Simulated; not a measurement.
Structures of equal composition on the (111) surface of germanium: Sn on one of 1 atoms of the third shell, Cl on every dangling bond; Sn on one of 1 surface atoms, Cl on every dangling bond; Sn on one of 1 atoms under the surface, Cl on every dangling bond. The slabs share one bottom face, and each structure is named by its start. These are constructed structures in small cells; real faces may alloy, dewet or reconstruct in larger ones, and not all known structures of the face are among them. Slabs of about 15 Å with all that they carry, Fermi-Dirac smearing of 0.025 eV. Bottom of the slabs: built like the top, H on every dangling bond, free. Relaxed from the named starts with such symmetry as they have, on meshes of like density; energies extrapolated to zero smearing; no spin-orbit coupling, no U. Spin-polarised runs, if any, are marked in brackets, and their order is one that fits the cell; the others ran without spin.

Level of theory: PBE (plane waves to 420 eV, PAW).

**Question.** Put the candidates in order of energy per 1x1 cell, lowest first, for PBE.

**Answer.** Sn on one of 1 atoms of the third shell, Cl on every dangling bond (0.000 eV, a narrow gap of 0.14 eV by band count), Sn on one of 1 surface atoms, Cl on every dangling bond (0.023 eV, a narrow gap of 0.14 eV by band count), Sn on one of 1 atoms under the surface, Cl on every dangling bond (0.143 eV)
